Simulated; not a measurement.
Structure of liquid or glassy (it is in mid-quench) Si$_{12}$Te$_{48}$ (periodic cell): The frame is taken from the quench, at a set temperature of 942 K (mean kinetic temperature of the ramp that ends there 1031 K), run with the CHGNet potential and a short-range wall. The volume is set by the preparation, not predicted. It is a model cell: composition and starting density were chosen by hand, and all elements were melted together. Levels lie close to the Fermi energy in this frame, and no moments were tried. The stretch lasted under a few ps.

```xyz
60
Lattice="12.6673 0.0000 0.0000 0.0000 12.6673 0.0000 0.0000 0.0000 12.6673" Properties=species:S:1:pos:R:3 pbc="T T T"
Si     8.1556     8.8995     7.0287
Si    10.3139     8.9989    10.4220
Si    11.7558     5.3537     2.3024
Si     2.8568     2.6477    10.3074
Si     6.0099     3.8956    12.5945
Si     5.0470     7.8094     9.4309
Si     2.4877     9.4615     6.8810
Si    11.5973     2.0238     3.4249
Si     1.7149     6.4607     6.6004
Si     7.5750     1.2852     7.4734
Si     8.7391    12.5292     5.9206
Si     6.5363    11.9963     1.0373
Te    11.1458     1.0655    12.1852
Te    11.9036     2.3757     5.9913
Te     6.1657     3.7153     5.7797
Te     8.5918     6.8272     5.6143
Te     8.5147     3.7125    12.6504
Te     7.6678     5.6571     1.8419
Te     1.8955    11.1383     9.0205
Te    11.7625     9.3197     0.8503
Te     3.5129     3.7130     5.7904
Te     9.5794     7.8716     0.6945
Te     5.8862     7.4062     3.0469
Te    11.2554     8.1174     3.5270
Te    10.9335     9.0535     7.6854
Te     7.5957     0.1484     3.3176
Te     2.4806     8.4159     9.5291
Te     1.7029     5.4288     2.1449
Te     0.5742     5.2607     8.3616
Te     9.6361     2.5254     8.6197
Te     7.5638     3.9790     9.4614
Te     1.3928     2.6252     2.9193
Te     4.9062     6.0585    12.0834
Te     6.6974     0.6407     9.7047
Te     4.1676    11.4208     7.2113
Te     4.8700     1.5193    11.8359
Te     7.5158     7.3765    11.1014
Te     9.7527     3.6228     3.7187
Te     2.3139     8.6668     4.5743
Te    10.2346    11.4703     9.1243
Te    12.1997     7.4461    10.2731
Te     3.4153     8.0854     1.9673
Te     4.8083     2.3971     1.8021
Te     2.4015     1.0221     6.8492
Te     8.7401    10.1702     4.8198
Te     4.5501    10.3020    12.2303
Te    11.3762     4.6498    12.4542
Te     4.3970     4.1826     8.1910
Te     7.0405    10.1493     9.1848
Te     1.7010    10.8164     0.2112
Te     1.0880     1.2754    11.4020
Te     5.6395     9.7467     5.1759
Te     0.9182    11.6740     2.7797
Te     4.2219    11.1425     2.7093
Te    10.9177    12.5983     2.4260
Te     4.9016     6.9547     6.7777
Te     2.4168     5.0370    11.8099
Te    11.7485     5.9214     5.8023
Te    11.1542    12.4829     6.4749
Te     9.0958    12.0147     0.1958
```

All values below come from PBE, scalar-relativistic without spin-orbit coupling, PAW (unnamed code default set, large-core Te) (plane waves to 420 eV). Sampling: one k-point at (1/4, 1/4, 1/4); Fermi-Dirac width 0.1 eV; no spin polarisation. One k-point is coarse where levels lie close to the Fermi energy, as here: forces can move by some tenths of an eV/Å on a denser mesh.

Q: What static pressure (without the ions' kinetic part) does the frame have on this sampling and cutoff?

A: 2.49 GPa

Q: Give the forces on the atoms.

A: 
```csv
atom,Fx,Fy,Fz
Si1,0.63,-0.15,-0.06
Si2,-1.00,0.39,0.03
Si3,-0.61,0.28,-0.14
Si4,0.37,1.13,-0.26
Si5,-0.50,-1.34,0.85
Si6,0.85,0.36,-0.49
Si7,0.13,0.02,1.60
Si8,1.22,1.11,0.74
Si9,0.60,0.48,-1.24
Si10,0.34,0.91,-0.59
Si11,-1.06,0.14,-0.88
Si12,-0.59,-0.05,-0.29
Te13,-0.23,1.10,-0.66
Te14,0.61,0.86,0.38
Te15,1.97,-0.63,-0.40
Te16,-0.50,-0.50,-0.14
Te17,0.59,-0.75,-0.56
Te18,0.22,-0.30,0.07
Te19,-1.03,1.09,0.31
Te20,1.59,0.78,-0.13
Te21,-2.49,-0.08,-2.19
Te22,-2.13,-0.88,-0.26
Te23,-0.26,0.50,1.08
Te24,0.13,-0.93,-0.20
Te25,-0.93,-0.04,-0.30
Te26,0.22,0.65,0.85
Te27,0.51,-0.38,0.13
Te28,0.25,0.10,0.40
Te29,-0.14,-1.27,1.05
Te30,0.61,-0.52,-0.54
Te31,-0.30,0.53,0.65
Te32,-0.09,-0.42,-0.28
Te33,0.43,0.97,-0.40
Te34,-0.12,-0.84,0.00
Te35,0.83,-0.36,-0.15
Te36,-0.35,0.13,-0.30
Te37,0.54,0.45,-0.37
Te38,-0.45,0.68,-0.60
Te39,-0.84,-0.29,-0.76
Te40,0.07,-0.38,0.85
Te41,0.46,-0.42,0.81
Te42,-0.08,0.11,-0.65
Te43,0.03,0.79,0.64
Te44,-0.76,-0.42,0.13
Te45,-0.09,0.15,0.37
Te46,0.66,0.40,-0.20
Te47,0.62,0.28,0.32
Te48,0.24,0.25,2.64
Te49,-0.56,-0.33,-0.12
Te50,0.12,-0.13,-0.35
Te51,0.61,-0.60,-0.23
Te52,0.00,0.09,-0.38
Te53,0.58,0.35,0.32
Te54,0.76,0.05,0.09
Te55,-0.46,-1.33,0.52
Te56,0.01,0.66,0.81
Te57,-1.17,-0.92,-0.61
Te58,0.48,0.55,0.28
Te59,1.13,-0.78,-0.16
Te60,-1.66,-1.32,-1.01
```
(forces in eV/Å)
